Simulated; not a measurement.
The reference is PbI$_{2}$ in the CdI2 type structure (space group P-3m1, No. 164; a = 4.4389 Å, c = 6.7413 Å; layered).

Now apply this change: Ge takes the place of Pb on all its sites, then cell and atoms are relaxed.

Levels (PAW): PBEsol-D3(BJ) (420 eV, scalar-relativistic without spin-orbit coupling); r2SCAN (500 eV, no SOC); HSE06 (420 eV, no spin-orbit coupling).

One geometry, relaxed with PBEsol-D3(BJ), under each level:

```tsv
level	band gap	lowest conduction level above the VBM at special points	electron mass	hole mass
PBEsol-D3(BJ)	1.67 eV	A 1.67 eV; Γ 2.01 eV; M 2.15 eV; L 2.48 eV	0.93 mₑ along k, 0.18 mₑ across (at A)	0.47 mₑ along k, 1.4 mₑ across (at A)
r2SCAN	2.02 eV	A 2.02 eV; Γ 2.32 eV; M 2.44 eV; L 2.71 eV	1.1 mₑ along k, 0.20 mₑ across (at A)	0.47 mₑ along k, 0.97 mₑ across (at A)
HSE06	[?]	[?]	–	–
```

Give the withheld HSE06 results.


- HSE06, band gap: 2.36 eV
- HSE06, lowest conduction level above the VBM at special points: A 2.36 eV; Γ 2.67 eV; M 2.82 eV

Single points use the geometry relaxed with PBEsol-D3(BJ). The hybrid gap comes from the SCF mesh plus the semilocal run's edge points and a few special points and is an upper bound. With I present, leaving out spin-orbit coupling can change the band edges. Masses are band curvatures over ±0.01 Å⁻¹ around the edge. Along k means along the line from Γ to the band edge. No phonon test of stability was made.
